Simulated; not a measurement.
Start from Ba in the bcc (W type) structure (space group Im-3m, No. 229; relaxed with 0.1 eV smearing).

```xyz
1
Lattice="-2.4409 2.4409 2.4409 2.4409 -2.4409 2.4409 2.4409 2.4409 -2.4409" Properties=species:S:1:pos:R:3 pbc="T T T"
Ba     0.0000     0.0000     0.0000
```

Cartesian axes are those of the cell as printed.

Method: PBEsol, spin-orbit coupling left out.

One thing is altered: an isotropic linear strain of +3.00 %; the atoms relax in the strained cell.

**Question.** Predict the stress tensor and what it implies for the stiffness.

**Answer.** Stress of the strained cell less that of the base (GPa, compression positive):
```
   -0.7     0.0     0.0
    0.0    -0.7     0.0
    0.0     0.0    -0.7
```

Then B = −ΔP/(ΔV/V₀) with ΔV/V₀ = 0.0927 gives secant stiffness values (nonlinear terms included at this strain): B ≈ 7.7 GPa.

As a check, the harmonic strain energy −½ V₀ Δσ:ε is 12 meV/atom; the computed energy rise is 12 meV/atom.

No phonon test of stability was made.
